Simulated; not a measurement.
The reference is WC (space group P-6m2, No. 187; a = 2.922 Å, c = 2.846 Å; relaxed with 0.1 eV smearing). Axes: x lies along a and z along c of the hexagonal cell.

The values are results of PBE (plane waves to 420 eV, PAW, no spin-orbit coupling), not measurements.

Base values:

```
Property                         Value
-----------------------------  -------
Shortest interatomic distance  2.207 Å
Band gap                          zero
```

One thing is altered: tensor shear ε_xz = +1.14 % (engineering shear γ = 0.0228); the atoms relax in the strained cell.

Problem. How does this affect the energy relative to the base, stress, shortest interatomic distance and band gap?

Solution. The energy goes up by 5.1 meV/atom; the stress (xx, yy, zz, yz, xz, xy; compression positive) amounts to (0.3, 0.1, 0.2, 0.0, -6.8, 0.0) GPa; the shortest interatomic distance drops by 0.021 Å, from 2.207 Å to 2.186 Å; the band gap stays zero.

No phonon test of stability was made. The final runs are not spin-polarised.

The program is an electronic-structure code.
